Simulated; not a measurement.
## Amorphous In9Ga9Zn9O36H4

The cell was made by melting and quenching with the CHGNet potential and then relaxed with DFT. O atoms were pushed apart under 1.9 Å during the dynamics, to hinder bonds among them. The hot cell started wider than the set density and was brought back towards it in steps. It is the lowest in DFT energy of 2 quenches. It is a model cell: composition and starting density were chosen by hand, and all elements were melted together. No dispersion term was used. Cycles of charging and discharging annealed it further.

Level of theory: PBE, scalar-relativistic without spin-orbit coupling (plane waves to 420 eV, PAW). Geometry, pressure, stress and energy are those of the PBE run. Its sampling: a 2×2×2 Γ-centred mesh; Fermi-Dirac width 0.02 eV; no spin polarisation. The usual formal charges leave 4 electrons over, so the level spacing at the Fermi energy parts defect or band states and needn't be the band gap. The spare electrons fill defect levels or the bottom of the conduction band, and the levels at the Fermi energy are partly filled.

* **Number of atoms in the cell**: 67
* **Density (held, not predicted)**: 5.76 g/cm³
* **Volume per atom**: 12.17 Å³
* **Pressure on a 2×2×2 Γ-centred mesh**: 3.66 GPa
* **Largest force and stress component on that mesh (the relaxation ran on the zone centre alone)**: 0.26 eV/Å and 3.9 GPa
* **Energy relative to spinel ZnGa2O4 + bixbyite In2O3 + wurtzite ZnO + H2 gas (lowest mix at this level among the phases computed, not always the ambient ones)**: 0.131 eV/atom
* **Level spacing at the Fermi energy on a 2×2×2 Γ-centred mesh (PBE)**: within the smearing (under twice its width)

Neighbours within In-In 3.12 Å, In-Ga 2.90 Å, In-Zn 2.90 Å, In-O 2.68 Å, In-H 2.08 Å, Ga-Ga 2.68 Å, Ga-Zn 2.68 Å, Ga-O 2.52 Å, Ga-H 1.84 Å, Zn-Zn 2.68 Å, Zn-O 2.44 Å, Zn-H 1.84 Å, O-O 1.58 Å, O-H 1.16 Å, H-H 0.90 Å count as bonded. Two cations that share two anions don't count as bonded, nor two that share one unless they lie closer than In-In 3.04 Å, In-Ga 2.82 Å, In-Zn 2.82 Å, Ga-Ga 2.61 Å, Ga-Zn 2.61 Å, Zn-Zn 2.61 Å.

Mean coordination of In by anions: 5.11 (1 with 3, 1 with 4, 3 with 5, 4 with 6); 2 close contacts or bonds to cations besides
Mean coordination of Ga by anions: 4.56 (5 with 4, 3 with 5, 1 with 6)
Mean coordination of Zn by anions: 4.22 (7 with 4, 2 with 5)
Mean coordination of O: 3.58 (15 with 3, 21 with 4)
Mean coordination of H: 1.00 (4 with 1)
Mean In-O bond: 2.214 Å (spread 0.094 Å, 46 counted)
Mean Ga-O bond: 1.942 Å (spread 0.117 Å, 41 counted)

Its density started from a set value of 5.76 g/cm³. The simulated quench (nominally 440 K/ps over its main leg) is rapid and tends to freeze in more defects than a deposited or slowly cooled glass has. Values belong to this one cell and scatter from quench to quench. The volume was held where the preparation left it and the shape relaxed, at a PBE pressure of 3.7 GPa. Stress components on the final sampling reach 3.9 GPa. On a 2×2×2 Γ-centred mesh force components of up to 0.26 eV/Å stay, since the relaxation ran on the zone centre alone. Cycles of charging lowered its energy after that relaxation.
